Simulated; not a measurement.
Consider this model of amorphous Si₂₄O₄₈Co.

```xyz
73
Lattice="10.2630 0.0000 0.0000 0.0000 10.2630 0.0000 0.0000 0.0000 10.2630" Properties=species:S:1:pos:R:3 pbc="T T T"
Si     2.3541     0.9387     8.6379
Si     5.2514     8.8102     0.9766
Si     0.5323     6.5944     8.1382
Si     5.9439     7.6876     6.5287
Si     2.9456     8.4481     7.4394
Si     9.2487     3.9721     7.2726
Si     6.2215     4.6427     7.1906
Si     8.3563     3.6826     1.9052
Si     6.9277     6.1020     2.6050
Si     7.6486     8.5622     4.2330
Si     2.3804     1.0838     3.7619
Si     1.3612     5.9758     3.3915
Si     7.3298     9.5578     0.1154
Si     2.1791     8.5845     4.4731
Si     9.3627     0.5112     8.7784
Si     3.1453     3.5076    10.0335
Si     1.0936     3.4945     5.2076
Si     4.5436     1.0213     2.8900
Si     7.4507     1.0853     2.5706
Si     0.6095     5.1741     0.7091
Si     8.7262     8.6908     6.9512
Si     6.0854     4.5435     0.1447
Si     4.0743     6.9038     2.8643
Si     3.4404     3.3154     7.1167
O      1.1682     7.3149     4.2984
O      4.7326     9.9834     1.9509
O      7.7159     4.2187     6.6972
O      7.7166    10.0211     3.4549
O      2.9146     9.6563     8.5572
O      6.2290     8.3896     5.0567
O      0.7386     0.7369     8.7806
O      2.9108     1.8745     9.8904
O      7.7579     4.7430     2.9778
O      1.9532     4.2604     0.5743
O      0.7435     4.6816     4.1450
O      6.5327     5.8777     0.9959
O      7.2390     8.1495     7.4333
O      3.6300     8.1060     3.8720
O     10.0830     3.1187     6.1405
O      9.6858     4.1363     1.1311
O      2.0954     7.1069     7.9134
O      3.9073     0.7588     4.4080
O      8.9562     0.0181     7.2514
O      4.5185     8.1211     7.1713
O      7.8671     7.2819     3.2393
O      1.6346     9.8913     3.6402
O      4.2787     7.5386     1.3195
O      6.2365     4.8401     8.8269
O      5.9922     1.7563     2.9316
O      2.4948     3.9379     5.9431
O      2.9334     1.7534     7.3141
O      5.0427     3.5466     6.7927
O      7.2074     3.4416     0.6985
O     10.1964     5.3380     7.2881
O      3.1132     1.7206     2.3916
O      5.7405     9.4871     9.7727
O      5.4717     6.2206     3.3263
O      9.8944     7.8669     7.7074
O      8.8499     8.5238     5.3274
O      3.1342     4.1156     8.5115
O      1.3524     2.1092     4.4025
O      0.3591     6.1335     9.6944
O      7.5279     0.7760     0.9033
O      4.6009     3.9080     0.4516
O      2.9447     5.7480     2.9999
O      6.8680     8.5023     1.3064
O      9.1276     3.2735     8.7091
O      8.5637     2.2655     2.7081
O      2.2819     8.9845     6.0432
O      5.8843     6.0575     6.4561
O      0.6407     6.2178     1.9610
O      8.7484     9.3653     9.6360
Co     8.2875     2.0671     9.7849
```

These are PBE, scalar-relativistic without spin-orbit coupling (plane waves to 420 eV, PAW) values and carry that method's errors. In the spin-polarised cell the level spacing at the Fermi energy can part levels of unlike spin.

It comes from a melt-quench run on a machine-learned potential (CHGNet), relaxed afterwards by DFT. O atoms were pushed apart under 1.9 Å during the dynamics, to hinder bonds among them. The hot cell started wider than the set density and was brought back towards it in steps. It is the lowest in DFT energy of 2 quenches. It is a model cell: composition and starting density were chosen by hand, and all elements were melted together. No dispersion term was used. Its density started from a set value of 2.27 and ended at 2.31 g/cm³. The quench (nominally 400 K/ps over its main leg) was far faster than any real one, so the model tends to hold more defects than a real film. Values belong to this one cell and scatter from quench to quench. The volume was free in the relaxation, at fixed shape. Stress components on the final sampling reach 2.2 GPa.

Neighbours within Si-Si 2.60 Å, Si-O 1.92 Å, Si-Co 2.61 Å, O-O 1.58 Å, O-Co 2.30 Å, Co-Co 2.77 Å count as bonded. Two cations that share two anions don't count as bonded, nor two that share one unless they lie closer than Si-Si 2.38 Å, Si-Co 2.54 Å, Co-Co 2.70 Å.

Give the coordination numbers, mean bond lengths and angles.


| Item | Value |
|---|---|
| Mean coordination of Si by anions | 3.96 (1 with 3, 23 with 4); 1 close contacts or bonds to cations besides |
| Mean coordination of O | 2.04 (46 with 2, 2 with 3) |
| Mean coordination of Co by anions | 3.00 (1 with 3); 1 close contacts or bonds to cations besides |
| Mean Si-O bond | 1.643 Å (spread 0.025 Å, 95 counted) |
| Mean O-Co bond | 1.989 Å (spread 0.122 Å, 3 counted) |
| Bond angle at Si | mean 109.4°, spread 6.6° |
| Bond angle at O | mean 133.0°, spread 19.8° |
| Bond angle at Co | mean 117.6°, spread 39.5° |

Which atoms depart from the most common coordination of their element?

O53 has 3 (Si22 1.67 Å, Si8 1.68 Å, Co73 2.11 Å); O63 has 3 (Si13 1.69 Å, Si19 1.70 Å, Co73 2.04 Å).

List the pairs of like atoms that count as bonded by the rules above.

There are none by these rules.
